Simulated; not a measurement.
Consider the energy of the reaction as written. Reaction: cell B + H2O (gas) → cell A + C2H6 (gas). The sign is products less reactants.

Cell A: a stack of composition Zn17H4O19 on the in-plane vectors of ZnO (wurtzite, P6₃mc) (0001), but not a cut of that crystal, 40 atoms, hexagonal cell of 6.56 Å (37.3 Å²), symmetry P1 within 0.02 Å, 13.9 Å thick under 17 Å of vacuum, so it may be strained; planes from bottom to top: H2 | O2 | Zn4O4 | Zn4 | O4 | Zn4 | O4 | Zn4O4 | ZnH | O | H, its two faces unlike (dipole correction applied); foreign atoms: three times H bound to 1 O at 0.97 Å; H bound to 1 O at 1.00 Å; a model cell; spin state with PBE: run without spin, k-point mesh 4×4×1.
```xyz
40
Lattice="6.5598 0.0000 0.0000 3.2799 5.6809 0.0000 0.0000 0.0000 30.7212" Properties=species:S:1:pos:R:3 pbc="T T T"
O      0.1056    -0.2250    18.8251
Zn     1.8209     0.4863    17.9179
O      1.6654     0.5780    15.9788
Zn    -0.0151    -0.3838    15.4562
O     -0.0147    -0.3765    13.4549
Zn     1.6677     0.6007    12.9848
O      1.6894     0.6125    11.0230
Zn     0.1713    -0.2644    10.0388
O      1.6009     2.3503    18.7885
Zn     3.1963     3.5008    18.3399
O      3.2922     3.4585    16.2923
Zn     1.6929     2.5239    15.5149
O      1.7121     2.5247    13.5285
Zn     3.3034     3.4398    12.6942
O      3.2793     3.4230    10.6531
Zn     1.5955     2.4462    10.3116
O      3.3326    -0.3858    18.6979
Zn     4.9246     0.5210    18.1533
O      4.9618     0.6188    16.1542
Zn     3.3656    -0.3662    15.4725
O      3.3571    -0.3342    13.4959
Zn     4.9510     0.6075    12.7085
O      4.9222     0.5885    10.6611
Zn     3.2358    -0.3897    10.3289
O      4.9060     2.5057    18.8405
Zn     6.6307     3.4706    18.1237
O      6.5622     3.4152    16.1202
Zn     4.8880     2.5008    15.4879
O      4.8963     2.4784    13.4786
Zn     6.5815     3.4248    12.9652
O      6.6098     3.4462    11.0105
Zn     5.0899     2.5752    10.0277
O      0.2157     1.6467     8.8979
H      0.3355     1.7062     7.9376
O      5.1344     4.4932     8.9050
H      5.2512     4.5637     7.9450
H      5.0248     2.4580    19.8340
Zn     0.5362     1.2508    20.0846
O     -0.6431     1.9055    21.3461
H      6.2904     2.6462    21.8500
```

Cell B: a stack of composition C2H8O18Zn17 on the in-plane vectors of ZnO (wurtzite, P6₃mc) (0001), but not a cut of that crystal, 45 atoms, hexagonal cell of 6.56 Å (37.3 Å²), symmetry P1 within 0.02 Å, 16.0 Å thick under 16 Å of vacuum, so it may be strained; planes from bottom to top: H2 | O2 | Zn4O4 | Zn4 | O4 | Zn4 | O4 | Zn4 | O4 | H | Zn | C2H4 | H, its two faces unlike (dipole correction applied); foreign atoms: three times H bound to 1 O at 0.97 Å; C2H5 bound through C to 1 Zn at 1.93 Å; a model cell; spin state with PBE: run without spin, k-point mesh 4×4×1.
```xyz
45
Lattice="6.5598 0.0000 0.0000 3.2799 5.6809 0.0000 0.0000 0.0000 32.1849" Properties=species:S:1:pos:R:3 pbc="T T T"
O     -0.0867    -0.2782    18.7728
Zn     1.6279     0.7049    18.0098
O      1.5227     0.6512    16.0302
Zn    -0.1296    -0.3019    15.4244
O     -0.1387    -0.3050    13.4250
Zn     1.5449     0.6643    12.9469
O      1.5719     0.6755    10.9888
Zn     0.0469    -0.1996    10.0138
O      1.4907     2.5007    18.7527
Zn     3.0363     3.4791    18.1456
O      3.1859     3.5107    16.1617
Zn     1.5413     2.5769    15.4810
O      1.5809     2.5845    13.4957
Zn     3.1797     3.5037    12.6799
O      3.1574     3.4911    10.6338
Zn     1.4756     2.5128    10.2869
O      3.1200    -0.3021    18.7432
Zn     4.7323     0.5539    18.1352
O      4.8306     0.6674    16.1539
Zn     3.2002    -0.2946    15.4795
O      3.2261    -0.2642    13.4942
Zn     4.8190     0.6656    12.6789
O      4.7968     0.6572    10.6315
Zn     3.1159    -0.3247    10.2870
O      4.7862     2.5379    18.7761
Zn     6.5392     3.5463    18.1448
O      6.4328     3.4868    16.1148
Zn     4.7959     2.5457    15.4425
O      4.7808     2.5358    13.4388
Zn     6.4585     3.5014    12.9367
O      6.4908     3.5162    10.9827
Zn     4.9673     2.6455    10.0043
O      0.0952     1.7063     8.8745
H      0.2194     1.7567     7.9143
O      5.0158     4.5563     8.8717
H      5.1365     4.6155     7.9116
H      4.7757     2.5372    19.7478
Zn     0.4156     0.0819    20.4969
C      0.7897     0.3670    22.3649
C      6.9570     1.7540    22.8913
H     10.1110     5.2572    22.9284
H      5.1476     5.8705    22.4943
H      7.2331     1.8686    23.9514
H      7.4526     2.5598    22.3327
H      5.8732     1.9280    22.8233
```

Reference: an isolated C2H6 molecule (singlet) in a box of 13 × 13 × 14 Å.

Reference: an isolated H2O molecule (singlet) in a box of 11 × 13 × 13 Å.

Computed with an electronic-structure code (plane waves, PAW), its PAW set soft_1, cutoff 420 eV, 500 eV for r2SCAN. The structures are at rest with PBE, within the held lattices; other levels are single points on them. HSE06 runs on coarser k-point meshes, mended by the PBE difference between the two meshes. Neutral cells; Fermi-Dirac smearing of at most 0.05 eV in the solids, energies taken to zero width. The lattices are those relaxed with PBE or held as stated, so at other levels the solids can be strained, which adds to the spread. Larger cells are relaxed on a coarser mesh till forces fall under 0.03 eV/Å, which some starts already meet. A dispersion term (D3(BJ), or D4 for r2SCAN) was computed beside these levels and is taken off wherever the name lacks it. No zero-point or thermal terms. No structure search was made; lower ones may exist. Values are for these cell sizes.

Task: What value does HSE06 give?

Result: -0.80 eV, for cell B + H2O (gas) → cell A + C2H6 (gas).

Task: What do the other levels give, and how wide is the spread?

Result: 
| Method | value (eV) | less HSE06 |
|---|---|---|
| PBE | -0.69 | 0.11 |
| r2SCAN | -0.85 | -0.05 |

The levels shown span 0.16 eV, from r2SCAN (-0.85) to PBE (-0.69).

The program is an electronic-structure code.
